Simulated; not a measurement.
Start from PbTiO3 (space group P4mm, No. 99).

```xyz
5
Lattice="3.8604 0.0000 0.0000 0.0000 3.8604 0.0000 0.0000 0.0000 4.2601" Properties=species:S:1:pos:R:3 pbc="T T T"
Ti     1.9302     1.9302     1.9847
Pb     0.0000     0.0000     0.0255
O      1.9302     1.9302     3.7462
O      1.9302     0.0000     1.6077
O      0.0000     1.9302     1.6077
```

All numbers come from an electronic-structure code, PBEsol, PAW, cutoff 420 eV, scalar-relativistic without spin-orbit coupling.

Before the change:

- Band gap: 1.70 eV
- Gap character: indirect, X → Z
- Smallest direct gap: 2.36 eV
- Volume per atom: 12.70 Å³
- c/a ratio: 1.104

Now apply this change: every Pb is replaced by C; the structure is relaxed again.

Q: Predict the new band gap.

A: The band gap falls by 0.915 eV (1.70 eV → 0.78 eV).

Q: Predict the new gap character.

A: The gap character becomes indirect, X → Γ–Z (50 % along) (base: indirect, X → Z).

Q: Estimate the effect on the smallest direct gap.

A: The smallest direct gap drops by 1.11 eV to 1.25 eV.

Q: How does this affect the volume per atom?

A: The volume per atom shrinks by 0.86 Å³, from 12.70 Å³ to 11.84 Å³.

Q: How does this affect the c/a ratio?

A: The c/a ratio grows by 0.2008 to 1.304.

Spin-orbit coupling, missing from the scalar runs, can matter with Pb. Whether these cells are dynamically stable was not tested. As relaxed here, TiCO3 is a hypothetical phase, not in the database extracts checked. The final runs are not spin-polarised.
